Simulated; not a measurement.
```yaml
crystal:
  lattice:
    - [3.96955, 0.00000, 0.00000]
    - [0.00000, 3.96955, 0.00000]
    - [0.00000, 0.00000, 4.06650]
  atoms:
    - { symbol: Nb, position: [0.50000, 0.50000, 0.44847] }
    - { symbol: K, position: [0.00000, 0.00000, 0.93361] }
    - { symbol: O, position: [0.50000, 0.50000, 0.90584] }
    - { symbol: O, position: [0.50000, 0.00000, 0.40904] }
    - { symbol: O, position: [0.00000, 0.50000, 0.40904] }
```

The cell was generated from a structure type, relaxed within its symmetry, and need not be the phase found at ambient conditions. Dynamical quadrupoles are not included in the interpolation of the phonons between the solved wave vectors.

**Question.** This cell was relaxed within its symmetry with PBEsol. Can a quasi-harmonic thermal-expansion study be run on it?

**Answer.** No: one of the study's cells has modes far below zero and is most likely at no minimum at this level, though too few k-points were not ruled out (phonon / k mesh 3×3×3 / 6×6×6). The program stopped with this message:

```
vibrations stand at or below zero in cell 6 (0.667 modes a cell, the lowest at -117.8 cm⁻¹): the crystal is at no minimum there, or its k-points are too few: type the crystal that it becomes, another pressure, or a denser kpoints.mp_grid, in a new run
```

The PAW data sets were generated under PBE and serve the other functionals too.

Keys are those of the program.
